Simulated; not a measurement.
Consider Ga2O3 in the corundum structure (space group R-3c, No. 167).

```cif
data_Ga12O18
_chemical_formula_sum 'Ga12 O18'
_space_group_name_H-M_alt 'R-3c :H'
_space_group_IT_number 167
_space_group_name_Hall '-R 3 2"c'
_cell_length_a 4.98460
_cell_length_b 4.98460
_cell_length_c 13.44164
_cell_angle_alpha 90.000
_cell_angle_beta 90.000
_cell_angle_gamma 120.000
loop_
_atom_site_label
_atom_site_type_symbol
_atom_site_symmetry_multiplicity
_atom_site_Wyckoff_symbol
_atom_site_fract_x
_atom_site_fract_y
_atom_site_fract_z
_atom_site_occupancy
Ga1 Ga 12 c 0.00000 0.00000 0.14460 1
O1 O 18 e 0.30362 0.30362 0.25000 1
```
(The calculation used a cell of 10 atoms; values per cell refer to that cell.)

Calculations: r2SCAN, PAW, 500 eV (scalar-relativistic without spin-orbit coupling).

For the base:

The c/a ratio is 2.697 and the lattice parameter a is 498.5 pm.

Now apply this change: full substitution Ga → Te; the structure is relaxed again.

Tabulated Pauling electronegativity and covalent radius: Ga 1.81, 1.22 Å; Te 2.10, 1.38 Å.

Task: What does the calculation give for the c/a ratio and lattice parameter a after the change?

Result: The c/a ratio drops by 0.5494, from 2.697 to 2.147; the lattice parameter a goes up by 145.4 pm to 643.9 pm.

No phonon test of stability was made. As relaxed here, Te2O3 is a hypothetical phase, not in the database extracts checked. Te2O3 changed shape or symmetry markedly on relaxing and may have left the parent's structure type.
